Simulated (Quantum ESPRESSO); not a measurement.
**A self-consistent single point of the (001) slab of CsPbBr3 (cut from a parent of space group no. 221; 10 atoms in the cell) with Quantum ESPRESSO**

Level of theory: PBE, PseudoDojo standard norm-conserving (PBE) pseudopotentials (plane waves; Quantum ESPRESSO).

Input:

```fortran
&control
  calculation = 'scf'
  prefix = 'CsPbBr3'
  outdir = './work'
  pseudo_dir = './'
  tprnfor = .true.
  tstress = .true.
/
&system
  ibrav = 0
  celldm(1) = 11.128869268
  nat = 10
  ntyp = 3
  ecutwfc = 65
  occupations = 'smearing'
  smearing = 'methfessel-paxton'
  degauss = 0.0099958
/
&electrons
  conv_thr = 1.0e-11
  mixing_beta = 0.3
  mixing_mode = 'local-TF'
/
ATOMIC_SPECIES
Cs   132.9055  Cs.upf
Pb   207.2000  Pb.upf
Br    79.9040  Br.upf
ATOMIC_POSITIONS crystal
Cs    0.000000000    0.000000000    0.440330000
Cs    0.000000000    0.000000000    0.679010000
Pb    0.500000000    0.500000000    0.320990000
Pb    0.500000000    0.500000000    0.559670000
Br    0.500000000    0.500000000    0.440330000
Br    0.000000000    0.500000000    0.320990000
Br    0.500000000    0.000000000    0.320990000
Br    0.500000000    0.500000000    0.679010000
Br    0.000000000    0.500000000    0.559670000
Br    0.500000000    0.000000000    0.559670000
K_POINTS automatic
3 3 1  0 0 0
CELL_PARAMETERS alat
   1.000000000     0.000000000     0.000000000
   0.000000000     1.000000000     0.000000000
   0.000000000     0.000000000     4.232007232
```

Output, abridged:

```
     Message from routine setup:
     using ibrav=0 with symmetry is DISCOURAGED, use correct ibrav instead
     G-vector sticks info
     --------------------
     sticks:   dense  smooth     PW     G-vecs:    dense   smooth      PW
     Sum        2561    2561    673               413193   413193   56845

     bravais-lattice index     =            0
     lattice parameter (alat)  =      11.1289  a.u.
     unit-cell volume          =    5833.1014 (a.u.)^3
     number of atoms/cell      =           10
     number of atomic types    =            3
     number of electrons       =        88.00
     number of Kohn-Sham states=           53
     kinetic-energy cutoff     =      65.0000  Ry
     charge density cutoff     =     260.0000  Ry
     scf convergence threshold =      1.0E-11
     mixing beta               =       0.3000
     number of iterations used =            8  local-TF  mixing
     Exchange-correlation= PBE
                           (   1   4   3   4   0   0   0)

     crystal axes: (cart. coord. in units of alat)
               a(1) = (   1.000000   0.000000   0.000000 )
               a(2) = (   0.000000   1.000000   0.000000 )
               a(3) = (   0.000000   0.000000   4.232007 )

     reciprocal axes: (cart. coord. in units 2 pi/alat)
               b(1) = (  1.000000  0.000000  0.000000 )
               b(2) = (  0.000000  1.000000  0.000000 )
               b(3) = (  0.000000  0.000000  0.236294 )

     ./Cs.upf
     Pseudo is Norm-conserving + core correction, Zval =  9.0
     Using radial grid of 2414 points,  8 beta functions with:

     ./Pb.upf
     Pseudo is Norm-conserving + core correction, Zval = 14.0
     Using radial grid of 1692 points,  8 beta functions with:

     ./Br.upf
     Pseudo is Norm-conserving + core correction, Zval =  7.0
     Using radial grid of 1098 points,  6 beta functions with:

     atomic species   valence    mass     pseudopotential
     Cs                9.00   132.90550     Cs( 1.00)
     Pb               14.00   207.20000     Pb( 1.00)
     Br                7.00    79.90400     Br( 1.00)

      8 Sym. Ops. (no inversion) found

   Cartesian axes

     site n.     atom                  positions (alat units)
         1        Cs     tau(   1) = (   0.0000000   0.0000000   1.8634797  )
         2        Cs     tau(   2) = (   0.0000000   0.0000000   2.8735752  )
         3        Pb     tau(   3) = (   0.5000000   0.5000000   1.3584320  )
         4        Pb     tau(   4) = (   0.5000000   0.5000000   2.3685275  )
         5        Br     tau(   5) = (   0.5000000   0.5000000   1.8634797  )
         6        Br     tau(   6) = (   0.0000000   0.5000000   1.3584320  )
         7        Br     tau(   7) = (   0.5000000   0.0000000   1.3584320  )
         8        Br     tau(   8) = (   0.5000000   0.5000000   2.8735752  )
         9        Br     tau(   9) = (   0.0000000   0.5000000   2.3685275  )
        10        Br     tau(  10) = (   0.5000000   0.0000000   2.3685275  )

     number of k points=     3  Methfessel-Paxton smearing, width (Ry)=  0.0100
                       cart. coord. in units 2pi/alat
        k(    1) = (   0.0000000   0.0000000   0.0000000), wk =   0.2222222
        k(    2) = (   0.0000000   0.3333333   0.0000000), wk =   0.8888889
        k(    3) = (   0.3333333   0.3333333   0.0000000), wk =   0.8888889

     Dense  grid:   413193 G-vectors     FFT dimensions: (  60,  60, 243)

     Initial potential from superposition of free atoms

     starting charge      87.9193, renormalised to      88.0000

     negative rho (up, down):  1.233E-04 0.000E+00

     Self-consistent Calculation

     iteration #  1     ecut=    65.00 Ry     beta= 0.30
     Davidson diagonalization with overlap
     ethr =  1.00E-02,  avg # of iterations =  5.0

     Threshold (ethr) on eigenvalues was too large:
     Diagonalizing with lowered threshold

     Davidson diagonalization with overlap
     c_bands:  2 eigenvalues not converged
     ethr =  4.14E-04,  avg # of iterations =  9.0

     total energy              =    -562.84788989 Ry
     estimated scf accuracy    <       0.35739295 Ry

     iteration #  2     ecut=    65.00 Ry     beta= 0.30
     Davidson diagonalization with overlap
     ethr =  4.06E-04,  avg # of iterations =  1.3

     negative rho (up, down):  3.616E-05 0.000E+00

     total energy              =    -562.74238759 Ry
     estimated scf accuracy    <       0.23356220 Ry

     iteration #  3     ecut=    65.00 Ry     beta= 0.30
     Davidson diagonalization with overlap
     ethr =  2.65E-04,  avg # of iterations = 10.0

     total energy              =    -562.77717937 Ry
     estimated scf accuracy    <       0.02282818 Ry

   [... 30 blocks of this kind left out ...]

     iteration # 34     ecut=    65.00 Ry     beta= 0.30
     Davidson diagonalization with overlap
     ethr =  1.00E-13,  avg # of iterations =  1.7

     total energy              =    -562.77547684 Ry
     estimated scf accuracy    <          1.4E-11 Ry

     iteration # 35     ecut=    65.00 Ry     beta= 0.30
     Davidson diagonalization with overlap
     ethr =  1.00E-13,  avg # of iterations =  1.3

     End of self-consistent calculation

          k = 0.0000 0.0000 0.0000 ( 51625 PWs)   bands (ev):

   -22.6291 -21.8408 -17.3781 -17.3249 -17.3165 -17.2737 -17.2737 -17.2631
   -17.1895 -17.1576 -17.1541 -17.1541 -15.2007 -14.8772 -14.6207 -14.5768
   -14.4166 -14.2071  -9.4409  -9.3709  -9.3709  -8.6265  -8.6265  -8.6126
    -7.9532  -7.5745  -4.7626  -4.7626  -4.3943  -4.3943  -4.1351  -3.1657
    -2.7438  -2.6663  -2.6663  -2.6261  -2.6261  -2.4811  -2.4671  -2.4671
    -2.2479  -2.1501  -2.1046  -2.1046   1.9357   2.1786   3.0412   3.3973
     3.4626   3.7474   3.9423   4.2290   4.2367

          k = 0.0000 0.3333 0.0000 ( 51634 PWs)   bands (ev):

   -22.6285 -21.8401 -17.3718 -17.2937 -17.2907 -17.2744 -17.2737 -17.2368
   -17.1902 -17.1584 -17.1549 -17.1541 -15.0969 -14.8530 -14.7646 -14.5470
   -14.4281 -14.3455  -9.4412  -9.3762  -9.3652  -8.6312  -8.6187  -8.6152
    -8.4796  -8.1483  -4.6753  -4.3134  -4.0842  -3.4610  -3.3285  -2.9835
    -2.8543  -2.8081  -2.7139  -2.6853  -2.6339  -2.5234  -2.4249  -2.3664
    -2.2475  -2.1816  -2.0693  -1.8630   1.7710   2.6042   2.6854   2.9219
     3.4254   3.7353   3.9135   4.1223   4.2370

          k = 0.3333 0.3333 0.0000 ( 51596 PWs)   bands (ev):

   -22.6280 -21.8395 -17.3584 -17.2744 -17.2744 -17.2650 -17.2409 -17.2354
   -17.1908 -17.1591 -17.1548 -17.1548 -15.0324 -14.8646 -14.8207 -14.5323
   -14.4538 -14.4339  -9.4422  -9.3909  -9.3810  -8.9583  -8.6523  -8.6472
    -8.6357  -8.6192  -3.9894  -3.5038  -3.4317  -3.2583  -3.2046  -3.0325
    -3.0188  -2.8264  -2.7656  -2.6817  -2.4212  -2.3851  -2.3556  -2.3175
    -2.1670  -1.8836  -1.8168  -1.6810   1.4310   2.2439   2.3604   2.5419
     2.6625   2.8716   3.3115   3.8774   4.1162

     the Fermi energy is     0.0496 ev

!    total energy              =    -562.77547684 Ry
     estimated scf accuracy    <          9.1E-12 Ry
     smearing contrib. (-TS)   =       0.00000000 Ry
     internal energy E=F+TS    =    -562.77547684 Ry

     The total energy is F=E-TS. E is the sum of the following terms:
     one-electron contribution =   -1974.12018814 Ry
     hartree contribution      =    1009.57554936 Ry
     xc contribution           =    -167.81683590 Ry
     ewald contribution        =     569.58599784 Ry

     convergence has been achieved in  35 iterations

     Forces acting on atoms (cartesian axes, Ry/au):

     atom    1 type  1   force =     0.00000000    0.00000000   -0.00505881
     atom    2 type  1   force =     0.00000000    0.00000000   -0.01373182
     atom    3 type  2   force =     0.00000000    0.00000000    0.00848243
     atom    4 type  2   force =     0.00000000    0.00000000    0.01083292
     atom    5 type  3   force =     0.00000000    0.00000000   -0.01918148
     atom    6 type  3   force =     0.00000000    0.00000000    0.00235036
     atom    7 type  3   force =     0.00000000    0.00000000    0.00235036
     atom    8 type  3   force =     0.00000000    0.00000000    0.01052434
     atom    9 type  3   force =     0.00000000    0.00000000    0.00171585
     atom   10 type  3   force =     0.00000000    0.00000000    0.00171585

     Total force =     0.029985     Total SCF correction =     0.000006

          total   stress  (Ry/bohr**3)                   (kbar)     P=        0.52
   0.00000810   0.00000000   0.00000000            1.19        0.00        0.00
   0.00000000   0.00000810   0.00000000            0.00        1.19        0.00
   0.00000000   0.00000000  -0.00000565            0.00        0.00       -0.83

   JOB DONE.
```

The run converged in 35 iterations.

The starting cell comes from a database of computed structures (which also holds hypothetical and non-ambient phases and stackings), without a prior relaxation at this level. The slab is cut from that crystal, and its faces are unrelaxed. Its lattice was rescaled in the plane by a random factor within 2.5 % of one. Spin-orbit coupling is off. Spin polarisation is off, though cut faces can carry moments; a gap of a slab can lie between surface states. The 3 × 3 × 1 mesh misses the zone corner (1/2, 1/2, 0), onto which the band edges of cubic CsPbBr3 fold, so the levels printed here make the gap look much too wide. The two faces of this cut differ, and no dipole correction was used.

Cost on one core of a shared machine: roughly 7 min.
